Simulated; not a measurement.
B vacancy + 2 H in bulk hexagonal BN (AA'). Level of theory: PBE-D3(BJ), PAW (plane waves to 420 eV).

Input:

Input:
```yaml
crystal:
  lattice:
    - [10.02580152, 0.0, 0.0]
    - [-5.01290076, 8.68259884, 0.0]
    - [0.0, 0.0, 13.24201304]
  atoms:
    - { symbol: B, position: [0.1687460969, 0.0860395462, 0.3708672937] }
    - { symbol: N, position: [0.0788271599, 0.1604211072, 0.376631918] }
    - { symbol: N, position: [0.1626632282, 0.0779873431, 0.1223114017] }
    - { symbol: B, position: [0.0839398252, 0.1663134724, 0.6252382517] }
    - { symbol: B, position: [0.1697966033, 0.0857961651, 0.8710179897] }
    - { symbol: N, position: [0.077848624, 0.1626512843, 0.8775823093] }
    - { symbol: N, position: [0.1669821989, 0.0830314943, 0.6255459383] }
    - { symbol: B, position: [0.0809263404, 0.4114354117, 0.1279563429] }
    - { symbol: B, position: [0.1639251949, 0.3311565612, 0.3708857973] }
    - { symbol: N, position: [0.0832262985, 0.4158307127, 0.3753256664] }
    - { symbol: N, position: [0.1607059788, 0.3276744805, 0.1260689026] }
    - { symbol: B, position: [0.0826901015, 0.4158004793, 0.624662285] }
    - { symbol: B, position: [0.160970519, 0.328156704, 0.8768635304] }
    - { symbol: N, position: [0.0823273534, 0.4162035585, 0.8751610774] }
    - { symbol: N, position: [0.167675696, 0.3340012996, 0.6250943315] }
    - { symbol: B, position: [0.0834038222, 0.6673500601, 0.1254679643] }
    - { symbol: B, position: [0.1673367593, 0.5831053494, 0.374704735] }
    - { symbol: N, position: [0.0842012226, 0.6667061936, 0.3747788398] }
    - { symbol: N, position: [0.1605423989, 0.5830006123, 0.1253671174] }
    - { symbol: B, position: [0.0833399859, 0.6670557979, 0.6243863271] }
    - { symbol: B, position: [0.1668881722, 0.583213142, 0.8756405219] }
    - { symbol: N, position: [0.0833336713, 0.6670076175, 0.8756287806] }
    - { symbol: N, position: [0.1671129446, 0.5827615586, 0.6248812481] }
    - { symbol: B, position: [0.0827712423, 0.9222091213, 0.1240230547] }
    - { symbol: B, position: [0.1669535307, 0.8336088376, 0.3743545906] }
    - { symbol: N, position: [0.0831459776, 0.9158452675, 0.3753784964] }
    - { symbol: N, position: [0.1636298989, 0.8318873555, 0.1209302955] }
    - { symbol: B, position: [0.0831467817, 0.9162058054, 0.6243921263] }
    - { symbol: B, position: [0.1661598054, 0.8336775623, 0.8746169713] }
    - { symbol: N, position: [0.0837831614, 0.9173299714, 0.8755145615] }
    - { symbol: N, position: [0.1673203538, 0.8331806625, 0.6246173414] }
    - { symbol: B, position: [0.3391899915, 0.1664615788, 0.1246057456] }
    - { symbol: B, position: [0.4167776675, 0.0828115306, 0.3744846393] }
    - { symbol: N, position: [0.3338977648, 0.1671805749, 0.3744576054] }
    - { symbol: N, position: [0.4218651431, 0.0821499806, 0.1258427516] }
    - { symbol: B, position: [0.3340992998, 0.1665130896, 0.6247886996] }
    - { symbol: B, position: [0.4160647333, 0.0828394382, 0.8744663135] }
    - { symbol: N, position: [0.3334119816, 0.1671028765, 0.8756074391] }
    - { symbol: N, position: [0.4164834878, 0.0828197309, 0.6244122755] }
    - { symbol: B, position: [0.3283588347, 0.4105686346, 0.1234450545] }
    - { symbol: B, position: [0.4158399481, 0.3333148936, 0.3752804996] }
    - { symbol: N, position: [0.333144019, 0.416984896, 0.3744094004] }
    - { symbol: N, position: [0.4226133961, 0.3391949071, 0.1257381451] }
    - { symbol: B, position: [0.3332134801, 0.4161401455, 0.6255752832] }
    - { symbol: B, position: [0.4162213064, 0.3333260531, 0.8755916542] }
    - { symbol: N, position: [0.3323901268, 0.4159239258, 0.8748068277] }
    - { symbol: N, position: [0.4166361844, 0.3338804632, 0.6244706303] }
    - { symbol: B, position: [0.3331877999, 0.6657058681, 0.1250276151] }
    - { symbol: B, position: [0.4159301864, 0.5835931847, 0.3749491543] }
    - { symbol: N, position: [0.3331762666, 0.6673678649, 0.3746793401] }
    - { symbol: N, position: [0.4179559185, 0.5818376679, 0.1291460594] }
    - { symbol: B, position: [0.3339466207, 0.6666279133, 0.6245185106] }
    - { symbol: B, position: [0.4160621442, 0.5836384223, 0.874694463] }
    - { symbol: N, position: [0.3339433261, 0.6673606201, 0.8745360621] }
    - { symbol: N, position: [0.4172075465, 0.5843236022, 0.6248021929] }
    - { symbol: B, position: [0.3323098245, 0.9161225474, 0.125104699] }
    - { symbol: B, position: [0.4165586502, 0.833795001, 0.3744482103] }
    - { symbol: N, position: [0.3335534433, 0.9174140901, 0.3754563338] }
    - { symbol: N, position: [0.4176428091, 0.8338732772, 0.1247747444] }
    - { symbol: B, position: [0.3342119427, 0.9166912291, 0.6251772988] }
    - { symbol: B, position: [0.4161270165, 0.8326017926, 0.8745368284] }
    - { symbol: N, position: [0.334326357, 0.9170971592, 0.8748116432] }
    - { symbol: N, position: [0.416636521, 0.8331149001, 0.6243383078] }
    - { symbol: B, position: [0.5831228483, 0.167437481, 0.1249456285] }
    - { symbol: B, position: [0.6676580126, 0.0839348754, 0.3751816502] }
    - { symbol: N, position: [0.5824136854, 0.1659931844, 0.3747313786] }
    - { symbol: N, position: [0.6616998456, 0.0782291068, 0.1225531659] }
    - { symbol: B, position: [0.582856649, 0.1659529829, 0.6254844742] }
    - { symbol: B, position: [0.6658168529, 0.0834156239, 0.87506301] }
    - { symbol: N, position: [0.5839776022, 0.1663795756, 0.8747340949] }
    - { symbol: N, position: [0.6667474624, 0.0842016295, 0.6247426848] }
    - { symbol: B, position: [0.5842602734, 0.4171034844, 0.1253035102] }
    - { symbol: B, position: [0.6662872833, 0.333943298, 0.3751829859] }
    - { symbol: N, position: [0.5839051697, 0.4176921707, 0.3749116641] }
    - { symbol: N, position: [0.6657587435, 0.3330791476, 0.1252909414] }
    - { symbol: B, position: [0.5839680372, 0.4163737161, 0.6247257516] }
    - { symbol: B, position: [0.6674278626, 0.3334979118, 0.8754313743] }
    - { symbol: N, position: [0.5829901066, 0.4173368364, 0.8749285356] }
    - { symbol: N, position: [0.6676172268, 0.3336491125, 0.6252426784] }
    - { symbol: B, position: [0.5837332695, 0.6660843009, 0.1247943141] }
    - { symbol: B, position: [0.6665450535, 0.5823837606, 0.3749472217] }
    - { symbol: N, position: [0.5836552476, 0.6659763482, 0.3750442723] }
    - { symbol: N, position: [0.6656552758, 0.5828250385, 0.1248511852] }
    - { symbol: B, position: [0.5835223507, 0.6667718557, 0.6243317903] }
    - { symbol: B, position: [0.6666469481, 0.5841908758, 0.8748254726] }
    - { symbol: N, position: [0.5826975306, 0.6664533434, 0.8744690827] }
    - { symbol: N, position: [0.6671904281, 0.5829327072, 0.6246960187] }
    - { symbol: B, position: [0.5833010079, 0.9158924891, 0.1253634553] }
    - { symbol: B, position: [0.6659748399, 0.8334509547, 0.3753646645] }
    - { symbol: N, position: [0.5830918873, 0.9172222479, 0.3745820402] }
    - { symbol: N, position: [0.6728120822, 0.8370855947, 0.1270072427] }
    - { symbol: B, position: [0.5831204483, 0.9174245519, 0.625119251] }
    - { symbol: B, position: [0.6660473087, 0.8323785266, 0.8747582524] }
    - { symbol: N, position: [0.5833360332, 0.9158833026, 0.8746699483] }
    - { symbol: N, position: [0.665916542, 0.8324472385, 0.6252651762] }
    - { symbol: B, position: [0.833186033, 0.1700396638, 0.1287028838] }
    - { symbol: B, position: [0.9200121304, 0.0803085998, 0.3767520151] }
    - { symbol: N, position: [0.8340123868, 0.1668688961, 0.3744971336] }
    - { symbol: N, position: [0.9186181463, 0.0803378746, 0.1218610571] }
    - { symbol: B, position: [0.8329336666, 0.1659383185, 0.6245171612] }
    - { symbol: B, position: [0.9179065135, 0.0892933796, 0.8768768348] }
    - { symbol: N, position: [0.8326418194, 0.1668506997, 0.8753089731] }
    - { symbol: N, position: [0.9157041961, 0.082530198, 0.6249346484] }
    - { symbol: B, position: [0.8330913461, 0.4166110662, 0.1243409804] }
    - { symbol: B, position: [0.9173475353, 0.3333469571, 0.3754487888] }
    - { symbol: N, position: [0.8335412298, 0.4168235914, 0.375664635] }
    - { symbol: N, position: [0.9148568161, 0.332080072, 0.1206350879] }
    - { symbol: B, position: [0.8327588988, 0.4165939317, 0.6255419444] }
    - { symbol: B, position: [0.9172424755, 0.3330775386, 0.8746127703] }
    - { symbol: N, position: [0.8329098609, 0.416858572, 0.8755398586] }
    - { symbol: N, position: [0.916389649, 0.3324963634, 0.62538639] }
    - { symbol: B, position: [0.8341097621, 0.6670780906, 0.1254499343] }
    - { symbol: B, position: [0.916856437, 0.583698202, 0.3743638694] }
    - { symbol: N, position: [0.8333265973, 0.6674107593, 0.3746236238] }
    - { symbol: N, position: [0.9161331311, 0.5826104026, 0.12453067] }
    - { symbol: B, position: [0.834296672, 0.6668753079, 0.6251421636] }
    - { symbol: B, position: [0.9171894153, 0.5841676682, 0.8753952975] }
    - { symbol: N, position: [0.8326190866, 0.6667884376, 0.8746666037] }
    - { symbol: N, position: [0.9168281212, 0.5829352246, 0.6255650655] }
    - { symbol: B, position: [0.8387634742, 0.91717217, 0.1272482549] }
    - { symbol: B, position: [0.9163654395, 0.8325455913, 0.3745638417] }
    - { symbol: N, position: [0.8323208174, 0.9161796886, 0.3751448188] }
    - { symbol: N, position: [0.9206431304, 0.8344168883, 0.121358149] }
    - { symbol: B, position: [0.8343366178, 0.9169812169, 0.624904588] }
    - { symbol: B, position: [0.9173321118, 0.8338377553, 0.8744953652] }
    - { symbol: N, position: [0.8323288851, 0.9163816374, 0.8750338038] }
    - { symbol: N, position: [0.9168717145, 0.8342485512, 0.6247445757] }
    - { symbol: H, position: [0.1212766682, 0.1397307173, 0.123531975] }
    - { symbol: H, position: [0.1106628693, 0.2297261288, 0.1217778298] }
  host:
    repeats: [4, 4, 2]
    atoms:
      - { symbol: B, position: [0.3333333, 0.6666667, 0.25] }
      - { symbol: B, position: [0.6666667, 0.3333333, 0.75] }
      - { symbol: N, position: [0.3333333, 0.6666667, 0.75] }
      - { symbol: N, position: [0.6666667, 0.3333333, 0.25] }
basis:
  ecutwfc: 420
  ecutrho_ratio: 4
  xc_grid: 2
kpoints:
  mp_grid: { grid: [2, 2, 2] }
hamiltonian:
  xc: pbe
  dispersion: d3bj
  pseudopotentials: { kind: paw }
total_charge: -1
scf:
  n_extra_bands: 20
  occupations: { method: fermi_dirac, width: 0.01 }
relax:
  f_tol: 0.02
  max_steps: 90
checkpoint:
  write: qn1m0.run
  write_every: 1000
output:
  forces: true
  charged_corrections:
    epsilon: [4.757, 4.757, 2.705]
    static_epsilon: [6.56, 6.56, 3.164]
    defect_position: [0.083333, 0.166667, 0.125]
```

Log, shortened and rounded:

```
Relaxation: its limit of steps is 90 (relax.max_steps)
WARN dft: RAYON_NUM_THREADS=12 ignored (pool sized by the plan → 12); use --threads N
Pseudopotentials: kind: paw
Pseudopotential: B, paw, valence charge 3
Pseudopotential: N, paw, valence charge 5
Pseudopotential: H, paw, valence charge 1
Functional definition: PBE
Crystal: 129 atoms, lattice volume = 1152.717 Å³
Basis set: ecut = 420 eV, 22521 PW (Γ), exchange–correlation on 144×144×180 points (8 copies of the dense FFT grid, shifted against one another)
Bands: 276, of which v1, the nominal top of the filled ones, is band 256 counted from 1 (255 counted from 0)
Symmetry: 1 space group operations
Space group: P1 (ITA 1), of the structure as read, at distance tolerance 1.0e-4 Å
k-points: 8
Initial density: superposition of atomic densities (neutral atoms scaled as one to the charged cell's electrons …
Initial wavefunctions: pseudopotential atomic-orbital guess
Eigensolver: davidson
Functional: x = pbe(κ = 0.804, μ = 0.219515), c = pbe(β = 0.066725)
SCF iter   1: F=—  HF=-34592.773964 eV  |F-HF|=—  |Δ(HF+E_count)|=         —  Δρ=5.62e-3  dr2=8.30e-1  ethr=1.77e-3  ⟨swp⟩=7.9  Hψ=11003  notcnv=0
all-band conjugate gradients solve this SCF's bands
preconditioner: auto → Resta (q_TF=auto, 2.383 Å⁻¹)
SCF iter   2: F=—  HF=-34592.621422 eV  |F-HF|=—  |Δ(HF+E_count)|=   1.53e-1  Δρ=2.43e-3  dr2=2.32e-1  ethr=1.62e-4  ⟨swp⟩=3.0  Hψ=4366  notcnv=0  defer=76
SCF iter   3: F=—  HF=-34592.568097 eV  |F-HF|=—  |Δ(HF+E_count)|=   5.33e-2  Δρ=1.00e-3  dr2=7.07e-2  ethr=4.52e-5  ⟨swp⟩=2.8  Hψ=4394  notcnv=0  defer=87
SCF iter   4: F=—  HF=-34592.542493 eV  |F-HF|=—  |Δ(HF+E_count)|=   2.56e-2  Δρ=5.35e-4  dr2=8.59e-3  ethr=1.38e-5  ⟨swp⟩=3.8  Hψ=3832  notcnv=0  defer=87
SCF iter   5: F=—  HF=-34592.539431 eV  |F-HF|=—  |Δ(HF+E_count)|=   3.06e-3  Δρ=3.83e-4  dr2=1.68e-3  ethr=1.68e-6  ⟨swp⟩=3.0  Hψ=4391  notcnv=0  defer=93
SCF iter   6: F=—  HF=-34592.539074 eV  |F-HF|=—  |Δ(HF+E_count)|=   3.58e-4  Δρ=8.51e-5  dr2=9.61e-5  ethr=3.29e-7  ⟨swp⟩=3.0  Hψ=4149  notcnv=0  defer=93
SCF iter   7: F=-34592.539096 eV  HF=-34592.539095 eV  |F-HF|=8.16e-7  |Δ(HF+E_count)|=   2.15e-5  Δρ=1.94e-5  dr2=4.30e-6  ethr=1.95e-9  ⟨swp⟩=3.0  Hψ=9447  notcnv=0
SCF 1 converged in 7 iterations: F = -34592.539096 eV  dr2 = 4.30e-6
[...]
  F (periodic)     = -34597.242653  (uncorrected; the corrections below are reported, never added to it)
  E_corr1          = +0.301658  (monopole, q²α_M/2ε̄L, of the cell on which ε is isotropic)
  F Makov-Payne    = -34596.940995  (F + E_corr1; no measured alignment; for a localised charge, not one spread in a band: unchecked)
  no potential alignment in this run, which stands beside a crystal …
--- Band table (eV; the first three rows and the last of 8) ---
--- Relaxed structure (13 steps of the walk, 13 accepted, 0 SCFs on fresh bases) ---
  F+E_penalty+E_count = -34597.24265267 eV   max|allowed force component| = 1.084e-2 eV/Å
  atoms:
    - { symbol: B, position: [0.166901, 0.084770, 0.373209] }
    - { symbol: N, position: [0.083766, 0.168023, 0.374779] }
    - { symbol: N, position: [0.171805, 0.074627, 0.096939] }
    - { symbol: B, position: [0.083721, 0.166690, 0.624846] }
    - { symbol: B, position: [0.167001, 0.082058, 0.874804] }
    - { symbol: N, position: [0.083738, 0.165430, 0.874918] }
    - { symbol: N, position: [0.167071, 0.083364, 0.624462] }
    - { symbol: B, position: [0.083584, 0.420080, 0.137306] }
    - { symbol: B, position: [0.167030, 0.334658, 0.374887] }
    - { symbol: N, position: [0.083613, 0.418051, 0.377370] }
    - { symbol: N, position: [0.171758, 0.346751, 0.152685] }
    - { symbol: B, position: [0.083736, 0.416671, 0.625177] }
    - { symbol: B, position: [0.166873, 0.331820, 0.876494] }
    - { symbol: N, position: [0.083693, 0.415385, 0.876705] }
    - { symbol: N, position: [0.167071, 0.333366, 0.625230] }
    - { symbol: B, position: [0.082594, 0.666123, 0.124882] }
    - { symbol: B, position: [0.166936, 0.584506, 0.375671] }
    - { symbol: N, position: [0.083678, 0.668005, 0.374984] }
    - { symbol: N, position: [0.166895, 0.585525, 0.127844] }
    - { symbol: B, position: [0.083746, 0.666702, 0.624854] }
    - { symbol: B, position: [0.166950, 0.581974, 0.876442] }
    - { symbol: N, position: [0.083648, 0.665362, 0.874737] }
    - { symbol: N, position: [0.167077, 0.583370, 0.625162] }
    - { symbol: B, position: [0.083579, 0.913146, 0.112405] }
    - { symbol: B, position: [0.166980, 0.834694, 0.373273] }
    - { symbol: N, position: [0.083722, 0.918025, 0.373005] }
    - { symbol: N, position: [0.166898, 0.831024, 0.121915] }
    - { symbol: B, position: [0.083736, 0.916723, 0.624523] }
    - { symbol: B, position: [0.166906, 0.832120, 0.874038] }
    - { symbol: N, position: [0.083582, 0.915249, 0.872331] }
    - { symbol: N, position: [0.167077, 0.833365, 0.624545] }
    - { symbol: B, position: [0.332228, 0.164703, 0.115122] }
    - { symbol: B, position: [0.417025, 0.084692, 0.373341] }
    - { symbol: N, position: [0.333674, 0.167963, 0.374070] }
    - { symbol: N, position: [0.416778, 0.082464, 0.123042] }
    - { symbol: B, position: [0.333708, 0.166687, 0.624672] }
    - { symbol: B, position: [0.417018, 0.082183, 0.874107] }
    - { symbol: N, position: [0.333858, 0.165533, 0.872597] }
    - { symbol: N, position: [0.417074, 0.083361, 0.624586] }
    - { symbol: B, position: [0.332202, 0.417159, 0.134568] }
    - { symbol: B, position: [0.416980, 0.334660, 0.374819] }
    - { symbol: N, position: [0.333888, 0.418044, 0.377091] }
    - { symbol: N, position: [0.414346, 0.332000, 0.124850] }
    - { symbol: B, position: [0.333708, 0.416679, 0.625023] }
    - { symbol: B, position: [0.416951, 0.332009, 0.874875] }
    - { symbol: N, position: [0.333645, 0.415400, 0.875626] }
    - { symbol: N, position: [0.417074, 0.333366, 0.624847] }
    - { symbol: B, position: [0.333374, 0.667100, 0.126851] }
    - { symbol: B, position: [0.417049, 0.584555, 0.375597] }
    - { symbol: N, position: [0.333700, 0.667962, 0.375814] }
    - { symbol: N, position: [0.416770, 0.583954, 0.126706] }
    - { symbol: B, position: [0.333738, 0.666696, 0.625051] }
    - { symbol: B, position: [0.416996, 0.582022, 0.876368] }
    - { symbol: N, position: [0.333666, 0.665418, 0.875780] }
    - { symbol: N, position: [0.417074, 0.583372, 0.625116] }
    - { symbol: B, position: [0.333377, 0.915922, 0.122908] }
    - { symbol: B, position: [0.417093, 0.834636, 0.374098] }
    - { symbol: N, position: [0.333696, 0.917966, 0.373939] }
    - { symbol: N, position: [0.416766, 0.833206, 0.124883] }
    - { symbol: B, position: [0.333738, 0.916701, 0.624654] }
    - { symbol: B, position: [0.417063, 0.832146, 0.875621] }
    - { symbol: N, position: [0.333670, 0.915427, 0.873897] }
    - { symbol: N, position: [0.417075, 0.833366, 0.624854] }
    - { symbol: B, position: [0.582936, 0.165724, 0.125502] }
    - { symbol: B, position: [0.667208, 0.084704, 0.373651] }
    - { symbol: N, position: [0.583690, 0.167980, 0.374389] }
    - { symbol: N, position: [0.665322, 0.082968, 0.126262] }
    - { symbol: B, position: [0.583744, 0.166685, 0.624808] }
    - { symbol: B, position: [0.667173, 0.082155, 0.876133] }
    - { symbol: N, position: [0.583708, 0.165440, 0.874642] }
    - { symbol: N, position: [0.667071, 0.083362, 0.624898] }
    - { symbol: B, position: [0.581439, 0.415547, 0.124871] }
    - { symbol: B, position: [0.667050, 0.334649, 0.374308] }
    - { symbol: N, position: [0.583725, 0.417991, 0.375056] }
    - { symbol: N, position: [0.665622, 0.332831, 0.124836] }
    - { symbol: B, position: [0.583727, 0.416693, 0.624852] }
    - { symbol: B, position: [0.667029, 0.332076, 0.875512] }
    - { symbol: N, position: [0.583696, 0.415423, 0.874651] }
    - { symbol: N, position: [0.667072, 0.333363, 0.624895] }
    - { symbol: B, position: [0.582932, 0.666865, 0.124252] }
    - { symbol: B, position: [0.667059, 0.584673, 0.374200] }
    - { symbol: N, position: [0.583738, 0.667986, 0.375073] }
    - { symbol: N, position: [0.665622, 0.582447, 0.124918] }
    - { symbol: B, position: [0.583743, 0.666717, 0.624896] }
    - { symbol: B, position: [0.667021, 0.582090, 0.875404] }
    - { symbol: N, position: [0.583661, 0.665398, 0.875325] }
    - { symbol: N, position: [0.667072, 0.583368, 0.624812] }
    - { symbol: B, position: [0.583775, 0.916713, 0.124881] }
    - { symbol: B, position: [0.667202, 0.834736, 0.373586] }
    - { symbol: N, position: [0.583699, 0.917960, 0.374336] }
    - { symbol: N, position: [0.665325, 0.832010, 0.123498] }
    - { symbol: B, position: [0.583758, 0.916709, 0.624852] }
    - { symbol: B, position: [0.667179, 0.832192, 0.876069] }
    - { symbol: N, position: [0.583670, 0.915428, 0.875389] }
    - { symbol: N, position: [0.667071, 0.833367, 0.624807] }
    - { symbol: B, position: [0.834519, 0.163302, 0.127733] }
    - { symbol: B, position: [0.917140, 0.084704, 0.372651] }
    - { symbol: N, position: [0.833690, 0.167993, 0.374896] }
    - { symbol: N, position: [0.913436, 0.081556, 0.124914] }
    - { symbol: B, position: [0.833762, 0.166685, 0.625007] }
    - { symbol: B, position: [0.917112, 0.082124, 0.877052] }
    - { symbol: N, position: [0.833666, 0.165458, 0.876023] }
    - { symbol: N, position: [0.917069, 0.083364, 0.624849] }
    - { symbol: B, position: [0.832984, 0.415620, 0.127071] }
    - { symbol: B, position: [0.917034, 0.334564, 0.375139] }
    - { symbol: N, position: [0.833646, 0.418015, 0.375507] }
    - { symbol: N, position: [0.916440, 0.333620, 0.131918] }
    - { symbol: B, position: [0.833752, 0.416685, 0.625000] }
    - { symbol: B, position: [0.916980, 0.331927, 0.876968] }
    - { symbol: N, position: [0.833673, 0.415392, 0.875599] }
    - { symbol: N, position: [0.917070, 0.333364, 0.625214] }
    - { symbol: B, position: [0.832985, 0.667025, 0.122682] }
    - { symbol: B, position: [0.916974, 0.584629, 0.374316] }
    - { symbol: N, position: [0.833702, 0.667998, 0.374119] }
    - { symbol: N, position: [0.915779, 0.582720, 0.124878] }
    - { symbol: B, position: [0.833751, 0.666724, 0.624707] }
    - { symbol: B, position: [0.916944, 0.582035, 0.875401] }
    - { symbol: N, position: [0.833617, 0.665321, 0.874211] }
    - { symbol: N, position: [0.917075, 0.583366, 0.624855] }
    - { symbol: B, position: [0.834529, 0.920892, 0.122040] }
    - { symbol: B, position: [0.917008, 0.834770, 0.372745] }
    - { symbol: N, position: [0.833695, 0.917925, 0.373693] }
    - { symbol: N, position: [0.916442, 0.832485, 0.117826] }
    - { symbol: B, position: [0.833761, 0.916735, 0.624694] }
    - { symbol: B, position: [0.917004, 0.832159, 0.874570] }
    - { symbol: N, position: [0.833659, 0.915385, 0.874821] }
    - { symbol: N, position: [0.917070, 0.833365, 0.624490] }
    - { symbol: H, position: [0.096787, 0.116485, 0.088891] }
    - { symbol: H, position: [0.096605, 0.229837, 0.160741] }
```
